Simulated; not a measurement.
Consider a (001) superlattice of 6 double layers of Si and 6 of GaP (both in the zinc blende type), in-plane lattice that of Si; at each interface one plane of the anion sublattice holds P and Si half and half, in a 1x2 pattern; the cell holds P12Si24Ga12.

Values marked by level come from PBE (plane waves to 420 eV, PAW); r2SCAN (plane waves to 500 eV, PAW). Geometries and values that name no level are of the first. No spin–orbit coupling; PBE gaps are too small against experiment. Its k-point mesh 6×3×1, Fermi–Dirac width 0.01 eV.

Question: Predict its period and gap.

Answer: 
```
Quantity                                                                                                                   Value
----------------------------------------------------------------------  --------------------------------------------------------
period                                                                                                                   32.98 Å
in-plane lattice vector                                                                                                  3.869 Å
strain of bulk GaP held on this lattice, in plane and along the normal                                     -0.63 %, then +0.53 %
PBE gap of the superlattice over the mesh and listed points off it      under 0.05 eV, a closing that PBE's small gaps can cause
slope of the mean potential energy in Si                                                                          +1.2 MV/cm × e
slope of the mean potential energy in GaP                                                                         -1.4 MV/cm × e
r2SCAN gap of the superlattice over the mesh and listed points off it                                              under 0.05 eV
```
